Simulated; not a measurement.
The reference is an 8-atom supercell of Ir in the fcc (Cu type) structure (space group Fm-3m, No. 225; a = 3.845 Å) at its relaxed geometry.

Method: DFT with r2SCAN, PAW potentials and a 500 eV plane-wave cutoff, no spin-orbit coupling, earlier PAW set.

One neutral defect a cell, atoms relaxed at fixed cell.

One change was made to it. Results:

```tsv
quantity	base	after
largest displacement of a host atom from its site in the perfect cell	–	0.03 Å
pressure	0.3 GPa	8.9 GPa
```

Problem. Which of these changes matches the shifts?
A. H interstitial (started 1.92 Å from the nearest host atom)
B. Os on a Ir site, symmetric start
C. Ir vacancy, symmetric start

Solution. A, H interstitial (started 1.92 Å from the nearest host atom). For comparison, the pressure in the other runs: Os on a Ir site, symmetric start gives -0.7 GPa; Ir vacancy, symmetric start gives -13.9 GPa.

In so small a cell the defect repeats every few ångströms: this is an ordered compound, not a dilute defect. Defects with a symmetric start kept the site's symmetry and may sit on a saddle; the others started slightly shaken. The final runs are not spin-polarised.
